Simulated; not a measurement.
Start from MgSe in the rock salt structure (space group Fm-3m, No. 225).

```
MgSe
1.0
    0.00000     2.72478     2.72478
    2.72478     0.00000     2.72478
    2.72478     2.72478     0.00000
Mg Se
1 1
Direct
  0.00000   0.00000   0.00000
  0.50000   0.50000   0.50000
```

Cartesian axes are those of the cell as printed.

Level of theory: PBEsol (plane waves to 420 eV, PAW, spin-orbit coupling left out).

Before the change:

| Property | Result |
|---|---|
| Valley order | X along ⟨100⟩ 1.78 eV; Γ 2.50 eV |

The change: compressive biaxial strain of 1.25 % in the plane normal to [111], as in epitaxy on a mismatched substrate; the out-of-plane cell vector and the atoms relax.

Question: Predict the new valley order and ratio −ε⊥/ε∥.

Answer: The valley order (the lowest conduction-band minima on the path, energy above the VBM, named in the base's zone) changes from X along ⟨100⟩ 1.78 eV; Γ 2.50 eV to X along [010] 1.73 eV; Γ 2.55 eV; the ratio −ε⊥/ε∥ comes out as 0.60.

The levels and masses belong to the bands next to the band gap. Whether these cells are dynamically stable was not tested.

The program is a quantum-chemistry and plane-wave code.
